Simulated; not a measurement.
We consider spinel CdAl2O4, described by rVV10 (plane waves, PAW).

Numerical settings: plane-wave cutoff 520 eV, 8×8×8 k mesh, Fermi–Dirac smearing 0.01 eV, scalar-relativistic PAW data made under PBE.

The direct gap at Γ against volume; x = 100 ln(V/10.896 Å³). One gap is withheld.

| V (Å³/atom) | x | gap (eV) |
|---|---|---|
| 10.460 | -4.08 | 2.786 |
| 10.678 | -2.02 | 2.675 |
| 10.896 | 0.00 | 2.565 |
| 11.114 | 1.98 | 2.458 |
| 11.332 | 3.92 | ? |

Task: Fit a straight line to the rows shown, give the volume deformation potential and predict the withheld gap.

Result: Means of the 4 rows: x̄ = -1.030, ȳ = 2.6210 eV. Σ(x − x̄)(y − ȳ) = -1.1050 and Σ(x − x̄)² = 20.404, so the slope is -0.0542 eV per unit of x, and dE_g/d ln V = -5.4 eV. At x = 3.92: 2.6210 + (-0.0542) × (3.92 − (-1.030)) = 2.353 eV. The run gives 2.352 eV, 0.001 eV below the line.

Spin–orbit coupling is not included.
